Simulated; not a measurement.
H interstitial in TiSi2 (Fddd). Method: PBE, PAW (plane waves to 420 eV).

Input file:

Input:
```yaml
crystal:
  lattice:
    - [9.61012558, 0.0, 0.0]
    - [0.0, 8.26450448, 0.0]
    - [0.0, 0.0, 8.56652478]
  atoms:
    - { symbol: Ti, position: [0.0, 0.0, 0.4995266417] }
    - { symbol: Ti, position: [0.0, 0.5, 0.0015966675] }
    - { symbol: Ti, position: [0.1260210899, 0.2506106282, 0.7495514051] }
    - { symbol: Ti, position: [0.1251254787, 0.7503901987, 0.251267925] }
    - { symbol: Ti, position: [0.247424354, -0.0003696773, 0.0020167281] }
    - { symbol: Ti, position: [0.2500322082, 0.5004530729, 0.5012759182] }
    - { symbol: Ti, position: [0.3754178594, 0.2505399827, 0.25134013] }
    - { symbol: Ti, position: [0.375026531, 0.7503433647, 0.751377153] }
    - { symbol: Si, position: [-0.0038822359, 0.1840342883, -0.0080888332] }
    - { symbol: Si, position: [0.0000849858, 0.3370511122, 0.5008205312] }
    - { symbol: Si, position: [-0.0000849858, 0.6629488878, 0.5008205312] }
    - { symbol: Si, position: [0.0038822359, 0.8159657117, -0.0080888332] }
    - { symbol: Si, position: [0.1301322297, 0.092779527, 0.2573020616] }
    - { symbol: Si, position: [0.1257675932, 0.4140449525, 0.2507156044] }
    - { symbol: Si, position: [0.1256198277, 0.5865801552, 0.7511276445] }
    - { symbol: Si, position: [0.1243765594, 0.9150602415, 0.7497113563] }
    - { symbol: Si, position: [0.2525516784, 0.1636584866, 0.5028682361] }
    - { symbol: Si, position: [0.2512528519, 0.3372888638, 0.0005805528] }
    - { symbol: Si, position: [0.252420051, 0.6619647285, 0.0018864917] }
    - { symbol: Si, position: [0.2504260038, 0.8368470005, 0.5010642821] }
    - { symbol: Si, position: [0.37520549, 0.0860995165, 0.7526719775] }
    - { symbol: Si, position: [0.3756016936, 0.4135201436, 0.7507821374] }
    - { symbol: Si, position: [0.375429343, 0.5869103753, 0.2520889513] }
    - { symbol: Si, position: [0.3756035278, 0.9129887671, 0.251191074] }
    - { symbol: Ti, position: [0.5, 0.0, 0.5019611657] }
    - { symbol: Ti, position: [0.5, 0.5, 0.0013538613] }
    - { symbol: Ti, position: [0.624973469, 0.2496566353, 0.751377153] }
    - { symbol: Ti, position: [0.6245821406, 0.7494600173, 0.25134013] }
    - { symbol: Ti, position: [0.752575646, 0.0003696773, 0.0020167281] }
    - { symbol: Ti, position: [0.7499677918, 0.4995469271, 0.5012759182] }
    - { symbol: Ti, position: [0.8748745213, 0.2496098013, 0.251267925] }
    - { symbol: Ti, position: [0.8739789101, 0.7493893718, 0.7495514051] }
    - { symbol: Si, position: [0.4998529086, 0.1630739392, 0.0015916772] }
    - { symbol: Si, position: [0.5002578042, 0.3369786383, 0.5016037241] }
    - { symbol: Si, position: [0.4997421958, 0.6630213617, 0.5016037241] }
    - { symbol: Si, position: [0.5001470914, 0.8369260608, 0.0015916772] }
    - { symbol: Si, position: [0.6243964722, 0.0870112329, 0.251191074] }
    - { symbol: Si, position: [0.624570657, 0.4130896247, 0.2520889513] }
    - { symbol: Si, position: [0.6243983064, 0.5864798564, 0.7507821374] }
    - { symbol: Si, position: [0.62479451, 0.9139004835, 0.7526719775] }
    - { symbol: Si, position: [0.7495739962, 0.1631529995, 0.5010642821] }
    - { symbol: Si, position: [0.747579949, 0.3380352715, 0.0018864917] }
    - { symbol: Si, position: [0.7487471481, 0.6627111362, 0.0005805528] }
    - { symbol: Si, position: [0.7474483216, 0.8363415134, 0.5028682361] }
    - { symbol: Si, position: [0.8756234406, 0.0849397585, 0.7497113563] }
    - { symbol: Si, position: [0.8743801723, 0.4134198448, 0.7511276445] }
    - { symbol: Si, position: [0.8742324068, 0.5859550475, 0.2507156044] }
    - { symbol: Si, position: [0.8698677703, 0.907220473, 0.2573020616] }
    - { symbol: H, position: [0.0, 0.0, 0.0748682071] }
  host:
    repeats: [2, 1, 1]
    atoms:
      - { symbol: Ti, position: [0.0, 0.0, 0.5] }
      - { symbol: Ti, position: [0.0, 0.5, 0.0] }
      - { symbol: Ti, position: [0.25, 0.25, 0.75] }
      - { symbol: Ti, position: [0.25, 0.75, 0.25] }
      - { symbol: Ti, position: [0.5, 0.0, 0.0] }
      - { symbol: Ti, position: [0.5, 0.5, 0.5] }
      - { symbol: Ti, position: [0.75, 0.25, 0.25] }
      - { symbol: Ti, position: [0.75, 0.75, 0.75] }
      - { symbol: Si, position: [0.0, 0.1630688, 0.0] }
      - { symbol: Si, position: [0.0, 0.3369312, 0.5] }
      - { symbol: Si, position: [0.0, 0.6630688, 0.5] }
      - { symbol: Si, position: [0.0, 0.8369312, 0.0] }
      - { symbol: Si, position: [0.25, 0.0869312, 0.25] }
      - { symbol: Si, position: [0.25, 0.4130688, 0.25] }
      - { symbol: Si, position: [0.25, 0.5869312, 0.75] }
      - { symbol: Si, position: [0.25, 0.9130688, 0.75] }
      - { symbol: Si, position: [0.5, 0.1630688, 0.5] }
      - { symbol: Si, position: [0.5, 0.3369312, 0.0] }
      - { symbol: Si, position: [0.5, 0.6630688, 0.0] }
      - { symbol: Si, position: [0.5, 0.8369312, 0.5] }
      - { symbol: Si, position: [0.75, 0.0869312, 0.75] }
      - { symbol: Si, position: [0.75, 0.4130688, 0.75] }
      - { symbol: Si, position: [0.75, 0.5869312, 0.25] }
      - { symbol: Si, position: [0.75, 0.9130688, 0.25] }
basis:
  ecutwfc: 420
  ecutrho_ratio: 4
  xc_grid: 2
kpoints:
  mp_grid: { grid: [4, 5, 4], shift: [0.5, 0.0, 0.5] }
hamiltonian:
  xc: pbe
  dispersion: none
  pseudopotentials: { kind: paw }
scf:
  n_extra_bands: 42
  occupations: { method: fermi_dirac, width: 0.05 }
checkpoint:
  read: qp0m0.run
  write: qp0m0.mesh.run
  write_every: 1000
  write_wavefunctions: false
output:
  forces: true
  eigenvalues: true
  eigenstates:
    kpoints:
      - [0.0, 0.0, 0.0]
    e_range: [-1.0, 1.0]
    localisation: true
```

Log, shortened and rounded:

```
WARN dft: RAYON_NUM_THREADS=4 ignored (pool sized by the plan → 4); use --threads N
Pseudopotentials: kind: paw
Pseudopotential: Ti, paw, valence charge 12
Pseudopotential: Si, paw, valence charge 4
Pseudopotential: H, paw, valence charge 1
Functional definition: PBE
Crystal: 49 atoms, lattice volume = 680.378 Å³
Basis set: ecut = 420 eV, 13295 PW (Γ), exchange–correlation on 144×120×120 points (8 copies of the dense FFT grid, shifted against one another)
Bands: 203, of which v1, the nominal top of the filled ones, is band 161 counted from 1 (160 counted from 0)
Symmetry: 2 space group operations
Space group: P2 (ITA 3), of the structure as read, at distance tolerance 8.8e-5 Å
k-points: 20 of 80 (time reversal used)
Initial density: read from a saved state, or passed on in memory by an earlier SCF of this step, an earlier step, the calling program or the single point that …
Stability of the state it starts from, as read at its close in the unpolarized treatment …
Initial wavefunctions: pseudopotential atomic-orbital guess
Eigensolver: davidson
Functional: x = pbe(κ = 0.804, μ = 0.219515), c = pbe(β = 0.066725)
iter 1 solved again at ethr=1.27e-7 eV; its pass at ethr=3.10e-3 eV (dr2=4.08e-4 eV) is discarded
SCF iter   1: F=—  HF=-60381.892912 eV  |F-HF|=—  |Δ(HF+E_count)|=         —  Δρ=7.37e-7  dr2=6.15e-9  ethr=1.27e-7  ⟨swp⟩=3.4  Hψ=28523  notcnv=0
all-band conjugate gradients solve this SCF's bands
preconditioner: auto → Kerker (q_TF=auto, 2.407 Å⁻¹)
SCF iter   2: F=—  HF=-60381.892881 eV  |F-HF|=—  |Δ(HF+E_count)|=   3.10e-5  Δρ=3.16e-7  dr2=1.37e-9  ethr=1.91e-12  ⟨swp⟩=11.2  Hψ=17717  notcnv=0
SCF iter   3: F=-60381.892881 eV  HF=-60381.892881 eV  |F-HF|=3.93e-10  |Δ(HF+E_count)|=  5.82e-11  Δρ=1.87e-7  dr2=5.70e-10  ethr=1.00e-12  ⟨swp⟩=1.0  Hψ=8280  notcnv=0
SCF 1 converged in 3 iterations: F = -60381.892881 eV  dr2 = 5.70e-10
NSCF: frozen V_eff on 1 k-points
SCF converged after 3 iterations
Free energy (F): -60381.892881 eV
Harris-Foulkes:  -60381.892881 eV  (|F-HF|=3.93e-10)
Internal energy: -60381.750252 eV  (E = F + TS)
E sigma→0 (E₀):  -60381.821566 eV
Entropy (-TS):   -0.142629 eV (-2.911 meV/atom)
Fermi energy:    12.518358 eV
--- Per-component energies (eV) ---
  E_band       = -1757.585298
  E_kinetic    = 5763.249552
  E_local      = -16298.331455  (includes V_loc(G=0)·N_el)
  E_nonlocal   = 937.429985
  E_hartree    = 7098.228021
  E_xc         = -3394.339138
  E_vxc        = -3540.385742  (∫ρ·V_xc dr)
  E_paw        = -33169.184892  (= ΣΔE_a)
  E_vpaw       = -2816.004242  (= ΣTr[D̂ρ^β])
  E_aug_tail   = 0.000986  (compensation charges beyond the density's cutoff)
  E_ewald      = -21318.803311
  E_smearing   = -0.142629  (= −TS)
  E_closure    = -0.000000  (closes the sum)
  Σ components = -60381.892881   (vs F -60381.892881, Δ=0.00e0)
  [band-id]    e_kinetic+e_local+e_nonlocal+2·e_hartree+e_vxc+e_vpaw+e_augmentation_tail = -1757.584874   (vs E_band -1757.585298, Δ=4.25e-4)
--- Forces (eV/Å), atoms counted from 1 ---
  atom   1  Ti     0.00000000     0.00000000    -0.00076964
  atom   2  Ti     0.00000000     0.00000000    -0.00063061
  atom   3  Ti    -0.00083852    -0.00045267    -0.00110877
  atom   4  Ti    -0.00004705    -0.00182323     0.00108745
  atom   5  Ti    -0.00104102    -0.00224429     0.00143407
  atom   6  Ti     0.00121179    -0.00573341     0.00073494
  atom   7  Ti     0.00275219    -0.00396023    -0.00016223
  atom   8  Ti    -0.00024100     0.00029071    -0.00161847
  atom   9  Si     0.00173854    -0.00576329     0.00308925
  atom  10  Si     0.00099169     0.00232317    -0.00083268
  atom  11  Si    -0.00099169    -0.00232317    -0.00083268
  atom  12  Si    -0.00173854     0.00576329     0.00308925
  atom  13  Si    -0.00143408     0.00191641     0.00159658
  atom  14  Si    -0.00057471    -0.00084122     0.00222491
  atom  15  Si    -0.00021315    -0.00019120    -0.00236537
  atom  16  Si     0.00214226     0.00222109    -0.00216365
  atom  17  Si     0.00062313     0.00143096     0.00049604
  atom  18  Si    -0.00127024    -0.00025125    -0.00098081
  atom  19  Si     0.00211802     0.00064041    -0.00118445
  atom  20  Si     0.00085303     0.00151957    -0.00059701
  atom  21  Si    -0.00175654     0.00019450     0.00229202
  atom  22  Si    -0.00045406    -0.00136802     0.00071514
  atom  23  Si    -0.00035150    -0.00030393    -0.00055742
  atom  24  Si     0.00281865     0.00127780    -0.00163192
  atom  25  Ti     0.00000000     0.00000000     0.00093367
  atom  26  Ti     0.00000000     0.00000000    -0.00101895
  atom  27  Ti     0.00024100    -0.00029071    -0.00161847
  atom  28  Ti    -0.00275219     0.00396023    -0.00016223
  atom  29  Ti     0.00104102     0.00224429     0.00143407
  atom  30  Ti    -0.00121179     0.00573341     0.00073494
  atom  31  Ti     0.00004705     0.00182323     0.00108745
  atom  32  Ti     0.00083852     0.00045267    -0.00110877
  atom  33  Si     0.00116175    -0.00213821    -0.00143231
  atom  34  Si    -0.00113587    -0.00165827     0.00239760
  atom  35  Si     0.00113587     0.00165827     0.00239760
  atom  36  Si    -0.00116175     0.00213821    -0.00143231
  atom  37  Si    -0.00281865    -0.00127780    -0.00163192
  atom  38  Si     0.00035150     0.00030393    -0.00055742
  atom  39  Si     0.00045406     0.00136802     0.00071514
  atom  40  Si     0.00175654    -0.00019450     0.00229202
  atom  41  Si    -0.00085303    -0.00151957    -0.00059701
  atom  42  Si    -0.00211802    -0.00064041    -0.00118445
  atom  43  Si     0.00127024     0.00025125    -0.00098081
  atom  44  Si    -0.00062313    -0.00143096     0.00049604
  atom  45  Si    -0.00214226    -0.00222109    -0.00216365
  atom  46  Si     0.00021315     0.00019120    -0.00236537
  atom  47  Si     0.00057471     0.00084122     0.00222491
  atom  48  Si     0.00143408    -0.00191641     0.00159658
  atom  49  H      0.00000000     0.00000000    -0.00138175
  max |Σ_I F_I| component: 1.42e-6 eV/Å
--- Band table (eV; the first three rows and the last of 20) ---
  k-point 0: bands = [bands 150 to 171 of 203] ["11.5476", "11.5700", "11.5771", "11.6565", "11.9323", "12.0725", "12.1641", "12.3728", "12.5068", "12.5367", "12.6016", "12.6449", "12.7417", "13.1162", "13.1503", "13.2488", "13.3003", "13.5082", "13.6632", "13.6736", "13.7017", "13.7178"]
  k-point 1: bands = [bands 150 to 171 of 203] ["11.5423", "11.5845", "11.7913", "11.8003", "11.8990", "11.9550", "12.0150", "12.0445", "12.0795", "12.1093", "12.2769", "12.3575", "12.7602", "12.9280", "13.2261", "13.3376", "13.3869", "13.4441", "13.5093", "13.5912", "13.6060", "13.6160"]
  k-point 2: bands = [bands 150 to 171 of 203] ["11.5751", "11.6166", "11.7042", "11.7554", "11.7919", "11.8647", "12.1876", "12.3601", "12.4032", "12.5056", "12.6021", "12.7591", "12.7925", "12.8290", "12.9822", "13.1085", "13.1627", "13.2291", "13.5742", "13.5951", "13.6269", "13.6765"]
  k-point 19: bands = [bands 150 to 171 of 203] ["11.6296", "11.6527", "11.7404", "11.8074", "11.8392", "11.8736", "11.9175", "11.9489", "12.0396", "12.0608", "12.2671", "12.2798", "12.3103", "12.5064", "12.7363", "13.1474", "13.2525", "13.3652", "13.4276", "13.4899", "13.6138", "13.6787"]
```
